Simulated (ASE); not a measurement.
BaZrO3 (cubic perovskite), cell Ba8Zr8O24, begun in the crystal structure [in the run: mean temperature 295 K (target 300 K); density 5.92 g/cm³, volume +5 % from the start crystal's]; MD at a mean temperature of 295 K and a mean pressure of 0.1 GPa, 2.3 ps sampled (in preparation the cell's shape was held).

Nuclei are classical, so zero-point motion is missing.

**Question.** Estimate the list of vibrational (phonon) peaks (above a quarter of the tallest; of peaks within two resolution widths the taller alone); mean vibrational (phonon) frequency that the machine-learned potential CHGNet 0.3.0 (ASE) returns for this input.

**Answer.** 
- list of vibrational (phonon) peaks (above a quarter of the tallest; of peaks within two resolution widths the taller alone): 2.5, 5.8, 9.7, 12.5 THz (resolution 0.9 THz)
- mean vibrational (phonon) frequency: 7.5 THz
